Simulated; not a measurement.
A self-consistent single point of In2NiS4 (Fd-3m, 14 atoms in the cell) with the unnamed code.

Method of the run: LDA (PW92), default PAW files made with PBE (plane waves; the unnamed code).

```
CELL_PARAMETERS angstrom
      0.00000     5.16848     5.16848
      5.16848     0.00000     5.16848
      5.16848     5.16848     0.00000
ATOMIC_POSITIONS crystal
  In 0.62500 0.62500 0.62500
  In 0.12500 0.62500 0.62500
  In 0.62500 0.62500 0.12500
  In 0.62500 0.12500 0.62500
  Ni 0.00000 0.00000 0.00000
  Ni 0.25000 0.25000 0.25000
  S  0.38400 0.38400 0.38400
  S  0.40200 0.86600 0.86600
  S  0.38400 0.38400 0.84800
  S  0.86600 0.40200 0.86600
  S  0.84800 0.38400 0.38400
  S  0.86600 0.86600 0.86600
  S  0.38400 0.84800 0.38400
  S  0.86600 0.86600 0.40200
```
Moments meant for the start (each program seeds them in its own way; μB, in the order of the atoms In In In In Ni Ni S S S S S S S S): 0.0 0.0 0.0 0.0 2.0 2.0 0.0 0.0 0.0 0.0 0.0 0.0 0.0 0.0.

Reference input (self-consistent single point, DFT, LDA (PW92), plane waves, default PAW files made with PBE): basis.ecutwfc = 30.9 Ry; kpoints.mp_grid.grid = 3 3 3; hamiltonian.xc = lda; hamiltonian.pseudopotentials = {kind: paw} (the program's default PAW files); magnetization.spin_polarized = true; scf.occupations.method = gaussian; scf.occupations.width = 0.02 Ry. This run's input differs from it in these lines:

Unnamed-code input:
```diff
@@ -24,3 +24,3 @@
   mp_grid:
-    grid: [3, 3, 3]
+    grid: [9, 9, 9]
 hamiltonian:
```

Output (repeated stretches shortened):

```
SCF iter   1: F=—  HF=-40341.167975 eV  |F-HF|=—  |Δ(HF+E_count)|=         —  Δρ=5.04e-2 (↑4.78e-2 ↓5.04e-2)  dr2=3.27e1  dr2_m=1.51e-1  M=4.000 μB ∫|m|=4.200 μB  β_m=0.30  ethr=3.10e-3  ⟨swp⟩=7.6  Hψ=23494  notcnv=0
Mixer restart at iter 1: flushing history
all-band conjugate gradients solve this SCF's bands
preconditioner: auto → Kerker (q_TF=auto, 2.425 Å⁻¹)
spin=Collinear: Kerker preconditioning applied to the charge; magnetization (m = ρ↑ − ρ↓) channel mixes plain (no charge-response kernel on spin).
   [... lines left out ...]
SCF iter  14: F=—  HF=-40335.884554 eV  |F-HF|=—  |Δ(HF+E_count)|=   2.98e-7  Δρ=2.40e-6 (↑1.55e-6 ↓2.40e-6)  dr2=4.08e-8  dr2_m=2.39e-9  M=3.484 μB ∫|m|=3.497 μB  β_m=0.93  ethr=3.49e-9  ⟨swp⟩=2.0  Hψ=7077  notcnv=0  defer=598
SCF iter  15: F=-40335.884554 eV  HF=-40335.884554 eV  |F-HF|=4.37e-11  |Δ(HF+E_count)|=   2.42e-8  Δρ=1.52e-6 (↑1.18e-6 ↓1.52e-6)  dr2=8.20e-9  dr2_m=3.49e-9  M=3.484 μB ∫|m|=3.497 μB  ethr=3.00e-11  ⟨swp⟩=10.8  Hψ=27625  notcnv=0
SCF 1 converged in 15 iterations: F = -40335.884554 eV  dr2 = 8.20e-9
Magnetization: 3.4843 μB (69.7422 up, 66.2578 down)
Absolute magnetization: 3.4953 μB (∫|ρ↑−ρ↓|, with the PAW one-centre terms)
Spin contamination: 0.0386 ħ² per cell (⟨S²⟩ above its minimum at these occupations)
Per-site moments (μB) at R_I (Å): [(0.007331039148086502, 1.0290543689465996), (0.007331039148086691, 1.0290543689465994), (0.007331039148086564, 1.0290543689465994), (0.007331039148086965, 1.0290543689465994), (1.0901574046773366, [...]
Free energy (F): -40335.884554 eV
Internal energy: -40335.539208 eV  (E = F + TS)
E sigma→0 (E₀):  -40335.711881 eV
Entropy (-TS):   -0.345347 eV (-24.668 meV/atom)
Fermi energy:    8.023623 eV
--- Forces (eV/Å), atoms counted from 1 ---
  atom   1  In    -0.00000000     0.00000000    -0.00000000
   [... lines left out ...]
  atom  14  S     -1.45596238    -1.45596238     1.45596238
--- Stress (GPa, compression-positive) ---
        4.304145       0.000000      -0.000000
        0.000000       4.304145      -0.000000
        0.000000      -0.000000       4.304145
  P = ⅓ Tr σ = 4.3041 GPa (43.041 kbar)
  The stress holds the Pulay correction. Without it, at fixed plane waves, as pw.x and ABINIT print it: P = 4.2645 GPa
```

The run converged in 15 iterations. Against the reference run the free energy is nearly the same (within 1 meV/atom), the pressure hardly changes (4.24 to 4.30 GPa), the largest force goes from 2.538 to 2.522 eV/Å and the net moment rises noticeably (3.28 to 3.48 μB per cell).

The starting cell comes from a database of published, mostly measured structures (it also holds non-ambient and calculated ones), without a prior relaxation at this level. It is an idealised normal spinel, with all Ni on tetrahedral and all In on octahedral sites, whereas the real compound is an inverse spinel with Ni on octahedral sites. Its lattice was rescaled by a random factor within 2.5 % of one. The magnetic order is the one reached from the typed start; others were not searched systematically. With a pressure of about 4 GPa the cell is away from its equilibrium volume at this level. Forces in this geometry exceed 1 eV/Å. The unnamed code's pressure includes its estimate of the finite-basis (Pulay) stress.

Cost on one core of a shared machine: roughly 2 min.
